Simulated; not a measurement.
**4 layers of GaS, started at antiparallel, no shift (facing atoms over hollows or bridges)**

All values below come from PBE+D3(BJ) (plane waves to 420 eV, PAW). Spin–orbit coupling is left out; PBE gaps are too small against experiment. Its k-point mesh 9×9×1, Fermi–Dirac width 0.01 eV. A dipole correction is on.

The gap between facing atomic planes is 3.10, 3.12, 3.10 Å. The step of the vacuum level across the stack (top less bottom) is 0.00 eV. The PBE gap over the mesh and listed points off it comes out as 1.77 eV, indirect (lowest direct gap 1.88 eV) and the valence and conduction edges under the vacuum level of the lower face is 5.73 and 3.96 eV.

```xyz
16
Lattice="3.5913 0.0000 0.0000 -1.7957 3.1102 0.0000 0.0000 0.0000 45.8600" Properties=species:S:1:pos:R:3 pbc="T T T"
S      1.7957     1.0367     9.0137
Ga     0.0000     2.0735    10.1061
Ga     0.0000     2.0735    12.5553
S      1.7957     1.0367    13.6437
S      0.0000     2.0735    16.7449
Ga     1.7957     1.0367    17.8329
Ga     1.7957     1.0367    20.2812
S      0.0000     2.0735    21.3690
S      1.7957     1.0367    24.4910
Ga     0.0000     2.0735    25.5788
Ga     0.0000     2.0735    28.0271
S      1.7957     1.0367    29.1151
S      0.0000     2.0735    32.2163
Ga     1.7957     1.0367    33.3046
Ga     1.7957     1.0367    35.7539
S      0.0000     2.0735    36.8463
```
